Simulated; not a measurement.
Step 19 of a relaxation of a melt-quenched model of amorphous Si46Ge12H8. It is a model cell: composition and starting density were chosen by hand, and all elements were melted together.

```yaml
crystal:
  lattice:
    - [11.54371, 0.00000, 0.00000]
    - [0.00000, 11.54371, 0.00000]
    - [0.00000, 0.00000, 11.54371]
  atoms:
    - { symbol: Si, position: [0.22560, 0.04514, 0.67499] }
    - { symbol: Si, position: [0.84642, 0.64101, 0.66568] }
    - { symbol: Si, position: [0.98689, 0.86222, 0.50544] }
    - { symbol: Si, position: [0.02718, 0.99024, 0.70867] }
    - { symbol: Si, position: [0.64347, 0.50745, 0.48478] }
    - { symbol: Si, position: [0.60693, 0.45639, 0.84677] }
    - { symbol: Si, position: [0.66284, 0.30932, 0.55918] }
    - { symbol: Si, position: [0.28409, 0.82151, 0.49902] }
    - { symbol: Si, position: [0.35490, 0.94408, 0.82437] }
    - { symbol: Si, position: [0.62399, 0.08233, 0.85868] }
    - { symbol: Si, position: [0.25618, 0.63873, 0.93222] }
    - { symbol: Si, position: [0.25050, 0.35233, 0.77782] }
    - { symbol: Si, position: [0.08020, 0.79370, 0.75195] }
    - { symbol: Si, position: [0.04744, 0.84541, 0.06709] }
    - { symbol: Si, position: [0.97222, 0.65810, 0.01950] }
    - { symbol: Si, position: [0.20106, 0.69268, 0.62843] }
    - { symbol: Si, position: [0.79152, 0.83633, 0.60431] }
    - { symbol: Si, position: [0.91329, 0.71782, 0.83600] }
    - { symbol: Si, position: [0.66275, 0.56459, 0.68340] }
    - { symbol: Si, position: [0.55007, 0.70156, 0.51372] }
    - { symbol: Si, position: [0.62197, 0.92609, 0.71453] }
    - { symbol: Si, position: [0.76307, 0.97186, 0.96507] }
    - { symbol: Si, position: [0.57783, 0.65030, 0.93772] }
    - { symbol: Si, position: [0.79139, 0.62148, 0.34243] }
    - { symbol: Si, position: [0.14568, 0.92610, 0.39120] }
    - { symbol: Si, position: [0.56578, 0.85451, 0.21049] }
    - { symbol: Si, position: [0.54076, 0.73239, 0.73349] }
    - { symbol: Si, position: [0.47039, 0.21338, 0.52505] }
    - { symbol: Si, position: [0.38380, 0.67667, 0.39655] }
    - { symbol: Si, position: [0.46188, 0.42278, 0.54725] }
    - { symbol: Si, position: [0.92934, 0.25586, 0.80566] }
    - { symbol: Si, position: [0.38535, 0.75429, 0.20962] }
    - { symbol: Si, position: [0.97362, 0.48417, 0.62140] }
    - { symbol: Si, position: [0.39515, 0.94045, 0.61690] }
    - { symbol: Si, position: [0.85015, 0.90596, 0.79357] }
    - { symbol: Si, position: [0.35341, 0.64719, 0.75428] }
    - { symbol: Si, position: [0.12368, 0.55078, 0.50648] }
    - { symbol: Si, position: [0.91561, 0.86470, 0.26469] }
    - { symbol: Si, position: [0.41375, 0.61958, 0.05892] }
    - { symbol: Si, position: [0.67836, 0.79120, 0.37680] }
    - { symbol: Si, position: [0.30320, 0.49048, 0.42818] }
    - { symbol: Si, position: [0.94466, 0.15895, 0.62637] }
    - { symbol: Si, position: [0.05145, 0.42065, 0.80208] }
    - { symbol: Si, position: [0.42409, 0.45814, 0.74657] }
    - { symbol: Si, position: [0.67859, 0.79676, 0.04701] }
    - { symbol: Si, position: [0.82685, 0.70255, 0.15358] }
    - { symbol: Ge, position: [0.25893, 0.15863, 0.86732] }
    - { symbol: Ge, position: [0.16454, 0.79000, 0.23261] }
    - { symbol: Ge, position: [0.10936, 0.49411, 0.99352] }
    - { symbol: Ge, position: [0.27477, 0.23449, 0.60730] }
    - { symbol: Ge, position: [0.93154, 0.02548, 0.09066] }
    - { symbol: Ge, position: [0.44039, 0.06883, 0.97339] }
    - { symbol: Ge, position: [0.00242, 0.67896, 0.38849] }
    - { symbol: Ge, position: [0.57459, 0.02171, 0.52838] }
    - { symbol: Ge, position: [0.04084, 0.09784, 0.90321] }
    - { symbol: Ge, position: [0.79232, 0.96800, 0.42074] }
    - { symbol: Ge, position: [0.19833, 0.84008, 0.91941] }
    - { symbol: Ge, position: [0.70802, 0.27320, 0.78199] }
    - { symbol: H, position: [0.41699, 0.49770, 0.10529] }
    - { symbol: H, position: [0.55624, 0.98479, 0.21142] }
    - { symbol: H, position: [0.17117, 0.05397, 0.38360] }
    - { symbol: H, position: [0.44304, 0.20111, 0.39787] }
    - { symbol: H, position: [0.82412, 0.14636, 0.57708] }
    - { symbol: H, position: [0.02134, 0.20650, 0.53209] }
    - { symbol: H, position: [0.90106, 0.39380, 0.56060] }
    - { symbol: H, position: [0.29361, 0.42076, 0.31862] }
```

Calculation: PBE, scalar-relativistic without spin-orbit coupling (plane waves to 420 eV, PAW). Sampling: one k-point at (1/4, 1/4, 1/4); Fermi-Dirac width 0.05 eV; no spin polarisation.

Task: List the forces that the calculation returns.

Result: 
```tsv
atom	Fx	Fy	Fz
Si1	-0.02	0.01	-0.03
Si2	-0.02	-0.05	0.00
Si3	-0.07	0.02	-0.12
Si4	0.00	-0.10	-0.09
Si5	0.00	0.00	0.00
Si6	0.00	0.03	-0.07
Si7	-0.01	-0.07	0.05
Si8	0.01	0.05	0.02
Si9	-0.03	0.11	0.14
Si10	-0.06	-0.05	0.02
Si11	0.09	0.01	0.03
Si12	-0.03	-0.02	-0.17
Si13	0.06	0.07	0.02
Si14	0.02	0.06	0.02
Si15	0.15	-0.14	-0.05
Si16	-0.07	-0.03	-0.05
Si17	0.09	0.08	0.01
Si18	-0.06	0.08	-0.02
Si19	0.05	-0.01	0.00
Si20	0.03	-0.12	0.01
Si21	0.07	0.03	-0.04
Si22	0.05	-0.04	0.03
Si23	0.02	0.00	0.02
Si24	0.00	0.05	-0.15
Si25	0.12	0.09	0.09
Si26	-0.10	0.05	-0.09
Si27	-0.08	0.14	0.03
Si28	0.05	-0.06	0.05
Si29	-0.03	0.01	0.03
Si30	-0.06	-0.01	0.01
Si31	-0.01	-0.05	0.05
Si32	0.04	-0.05	-0.01
Si33	0.11	0.11	-0.01
Si34	-0.05	0.00	0.08
Si35	0.02	0.03	-0.02
Si36	-0.04	-0.08	-0.01
Si37	0.01	0.01	0.00
Si38	-0.06	0.08	0.07
Si39	-0.04	-0.04	-0.01
Si40	0.04	0.16	0.01
Si41	-0.01	-0.08	0.00
Si42	-0.02	-0.05	-0.27
Si43	0.05	-0.07	-0.06
Si44	-0.02	0.00	0.00
Si45	0.02	-0.01	0.01
Si46	-0.23	-0.18	0.20
Ge47	-0.01	-0.07	0.07
Ge48	-0.12	0.01	0.21
Ge49	-0.07	0.15	0.12
Ge50	-0.03	-0.04	-0.01
Ge51	-0.01	-0.02	0.05
Ge52	0.11	0.04	-0.08
Ge53	0.11	0.09	-0.16
Ge54	-0.13	-0.06	0.01
Ge55	0.00	0.02	-0.02
Ge56	0.05	0.02	0.04
Ge57	0.00	-0.01	-0.08
Ge58	-0.01	0.06	0.07
H59	0.06	-0.03	-0.05
H60	0.05	-0.03	0.11
H61	0.00	-0.06	-0.02
H62	0.07	0.07	-0.05
H63	0.05	-0.07	-0.07
H64	-0.02	0.02	0.03
H65	-0.04	-0.07	0.04
H66	0.01	0.02	0.04
```
(forces in eV/Å)
